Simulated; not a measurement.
CdTe (R3m), PBE with spin-orbit coupling, rigid bands: Condition of this run: biaxial stress in (111) of 1 GPa (compression positive) (the target of the relaxation). band gap 0.49 eV, N_c = 3.86e17 cm⁻³ and N_v = 5.91e18 cm⁻³ at 300 K, direction-averaged conductivity masses of 0.0678 mₑ (electrons) and 0.371 mₑ (holes). Take k_BT = 0.02585 eV.

Task: What built-in voltage has an abrupt junction with N_A = 1e17 and N_D = 1e17 cm⁻³, all dopants ionised?

Result: V_bi = E_g/e − (k_BT/e) ln(N_c N_v/(N_A N_D)) = 0.49 − 0.02585 × 5.43 = 0.35 V. It follows the computed gap one for one.

Task: What thermal injection velocity √(2k_BT/πm) limits a ballistic channel?

Result: 2.07e7 cm/s for electrons and 8.83e6 cm/s for holes, a ratio of √(m_h/m_e) = 2.34, for dilute carriers and the direction-averaged masses. Under this stress the holes' mass depends strongly on direction, so a real channel's hole velocity depends on its orientation.

Task: Find the intrinsic carrier density and the intrinsic Fermi level.

Result: n_i = √(N_c N_v) exp(−E_g/2k_BT) = 1.51e18 × exp(−9.48) = 1.2e14 cm⁻³. The level lies (k_BT/2) ln(N_v/N_c) = 35 meV from mid-gap (positive towards the conduction band). Each 0.1 eV added to the gap lowers n_i by a factor of 6.9.

Rigid, parabolic bands with the computed gap; masses take one relaxation time for all states. Geometry: cell and atoms relaxed with PBEsol.
